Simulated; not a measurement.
TeO₂ (P2₁2₁2₁, No. 19): cohesive energy by level of theory

No measured value is used here.

```json
[
 {"level (code)": "LDA", "value (eV/atom)": "4.92", "cell (Å³/atom)": "13.96"},
 {"level (code)": "PBE", "value (eV/atom)": "3.86", "cell (Å³/atom)": "17.04"},
 {"level (code)": "PBEsol", "value (eV/atom)": "4.25", "cell (Å³/atom)": "15.14"},
 {"level (code)": "r²SCAN", "value (eV/atom)": "…", "cell (Å³/atom)": "15.85"},
 {"level (code)": "HSE06", "value (eV/atom)": "3.48", "cell (Å³/atom)": "16.45"}
]
```

Task: Fill in the missing entries.

Result: 
- r²SCAN, value (eV/atom): 3.71

Density-functional levels without +SOC have no spin–orbit coupling, which shifts binding energies of heavy elements. PBE: the cell is over a tenth larger than the published one (the phase is γ-TeO₂, and PBE tends to overexpand such soft, weakly held frameworks). Each level is taken at its own relaxed cell. Cutoffs and k meshes differ between the levels. The program's density-functional and Hartree–Fock values are scalar-relativistic unless marked +SOC, with PAW data made under PBE.
